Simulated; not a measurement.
This concerns the reaction energy. Reaction: 12 C2H6 (gas) → 8 HC (R-3) + 16 CH4 (gas). The sign is products less reactants.

HC (R-3), 16 atoms in the cell; this is the molecular crystal of cubane, with one C8H8 cage in the cell, built by hand and then relaxed, k-point mesh 8×8×8 on the run's own vectors.
```
CELL_PARAMETERS angstrom
      3.11745     1.79986     3.88256
     -3.11745     1.79986     3.88256
      0.00000    -3.59972     3.88256
ATOMIC_POSITIONS crystal
  C  0.89396 0.79776 0.19162
  C  0.80838 0.10604 0.20224
  C  0.79776 0.19162 0.89396
  C  0.88335 0.88335 0.88335
  C  0.19162 0.89396 0.79776
  C  0.20224 0.80838 0.10604
  C  0.11665 0.11665 0.11665
  C  0.10604 0.20224 0.80838
  H  0.80930 0.63421 0.34585
  H  0.65415 0.19070 0.36579
  H  0.63421 0.34585 0.80930
  H  0.78951 0.78951 0.78951
  H  0.34585 0.80930 0.63421
  H  0.36579 0.65415 0.19070
  H  0.21049 0.21049 0.21049
  H  0.19070 0.36579 0.65415
```

An isolated CH4 molecule (singlet) in a box of 12 × 12 × 13 Å.

An isolated C2H6 molecule (singlet) in a box of 13 × 13 × 14 Å.

Plane-wave PAW calculations with the program, its default PAW set, cutoff 420 eV, 500 eV for r2SCAN. The structures are at rest with PBE+D3(BJ); other levels are single points on them. HSE06 runs on coarser k-point meshes, mended by the PBE difference between the two meshes. Neutral cells; Fermi-Dirac smearing of at most 0.05 eV in the solids, energies taken to zero width. The lattices are those relaxed with PBE+D3(BJ), so at other levels the solids can be strained, which adds to the spread. A dispersion term (D3(BJ), or D4 for r2SCAN) was computed beside these levels and is taken off wherever the name lacks it. No zero-point or thermal terms. Cells are local rest points, mostly with their start's symmetry.

Give the value at the level PBE+D3(BJ).

4.72 eV, for 12 C2H6 (gas) → 8 HC (R-3) + 16 CH4 (gas).

How does the value move with the functional?


```json
[
 {"Method": "PBE", "value (eV)": "5.25", "less PBE+D3(BJ)": "0.53"},
 {"Method": "r2SCAN+D4", "value (eV)": "4.93", "less PBE+D3(BJ)": "0.21"},
 {"Method": "HSE06", "value (eV)": "5.57", "less PBE+D3(BJ)": "0.85"}
]
```

The levels span 0.85 eV, from PBE+D3(BJ) (4.72) to HSE06 (5.57).
